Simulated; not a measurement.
Structures of equal composition on the (0001) surface of wurtzite GaN (Ga plane on top): 2x2 Ga adatom at H3; 2x2 Ga adatom at T1; 2x2 Ga adatom at T4. The slabs share one bottom face, and each structure is named by its start. These are constructed structures in small cells; real faces may alloy, dewet or reconstruct in larger ones, and not all known structures of the face are among them. Slabs of about 14 Å, Fermi-Dirac smearing of 0.025 eV. Bottom of the slabs: H caps. Relaxed from the named starts with such symmetry as they have, on meshes of like density; energies extrapolated to zero smearing; spin only where a row says so; no spin-orbit coupling, no U. Brackets mark spin-polarised runs, whose order is one that fits the cell. Where a second, spin-polarised start was run, the lower counts.

Calculation: PBE (plane waves to 420 eV, PAW).

Rank these by energy per 1x1 cell (lowest first), as PBE gives it.

2x2 Ga adatom at T4 (0.000 eV, gap 0.29 eV on the mesh), 2x2 Ga adatom at H3 (0.051 eV, gap 0.27 eV on the mesh), 2x2 Ga adatom at T1 (0.356 eV [spin start, no net moment], gap 0.28 eV on the mesh)
